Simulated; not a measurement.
Start from BeTe in the zinc blende structure (space group F-43m, No. 216; a = 5.6635 Å).

Structures relaxed with PBE, without spin-orbit coupling.

Base:

Simulated powder pattern, Cu Kα1, λ = 1.54056 Å (kinematic, ideal powder, no thermal factors, no anomalous dispersion; the 8 strongest lines at most, above 2 %, up to 2θ = 90°):

```tsv
2θ (°)	I/Imax (%)	hkl
27.25	100	(111)
31.57	46	(200)
45.25	41	(220)
53.63	45	(311)
72.72	18	(331)
74.93	15	(420)
83.56	14	(422)
89.94	14	(511)
```

After one change:

Simulated powder pattern, Cu Kα1, λ = 1.54056 Å (kinematic, ideal powder, no thermal factors, no anomalous dispersion; the 8 strongest lines at most, above 2 %, up to 2θ = 90°):

```json
[
 {"2θ (°)": "27.39", "I/Imax (%)": "100"},
 {"2θ (°)": "31.73", "I/Imax (%)": "46"},
 {"2θ (°)": "45.49", "I/Imax (%)": "41"},
 {"2θ (°)": "53.92", "I/Imax (%)": "45"},
 {"2θ (°)": "56.52", "I/Imax (%)": "12"},
 {"2θ (°)": "73.14", "I/Imax (%)": "18"},
 {"2θ (°)": "75.37", "I/Imax (%)": "15"},
 {"2θ (°)": "84.08", "I/Imax (%)": "14"}
]
```

Question: Name the change that was made.
(A) isotropic strain −1.50 %
(B) isotropic strain +2.50 %
(C) isotropic strain −2.50 %
(D) isotropic strain −0.50 %

Answer: D, isotropic strain −0.50 %. Its volume per atom is 22.37 Å³ against 22.71 Å³, and its space group is F-43m (No. 216).

No phonon test of stability was made.
